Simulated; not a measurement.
## A computed series for SrVO3: pressure series

Consider SrVO₃ in the cubic perovskite structure (space group Pm-3m, No. 221; a = 3.841 Å; ferromagnetic).

Cell and atoms are relaxed at each pressure.

Method: r2SCAN, PAW, cutoff 500 eV, without spin-orbit coupling.

Computed cases, in order: pressure −2 GPa; pressure −1 GPa; 0 GPa (base); pressure 3 GPa; pressure 7 GPa; pressure 15 GPa; pressure 30 GPa; pressure 50 GPa; pressure 75 GPa; pressure 100 GPa.

Task: Between which two neighbouring cases do the magnetic moments vanish or appear?

Result: Between pressure 15 GPa (ferromagnetic) and pressure 30 GPa (non-magnetic). The whole series: pressure −2 GPa: ferromagnetic; pressure −1 GPa: ferromagnetic; 0 GPa (base): ferromagnetic; pressure 3 GPa: ferromagnetic; pressure 7 GPa: ferromagnetic; pressure 15 GPa: ferromagnetic; pressure 30 GPa: non-magnetic; pressure 50 GPa: non-magnetic; pressure 75 GPa: non-magnetic; pressure 100 GPa: non-magnetic.

Real SrVO₃ is a paramagnetic metal without magnetic order: the ferromagnetism, and so its loss under pressure, is a result of r2SCAN. Other magnetic orders were not ruled out. Load acts through the strain it causes; cell and atoms are relaxed under it. Whether these cells are dynamically stable was not tested. No other phases were tried under pressure. Seeded moments were not kept for pressure 30 GPa, pressure 50 GPa, pressure 75 GPa and pressure 100 GPa. No Hubbard U is applied, and correlation can decide whether such a compound is a metal.
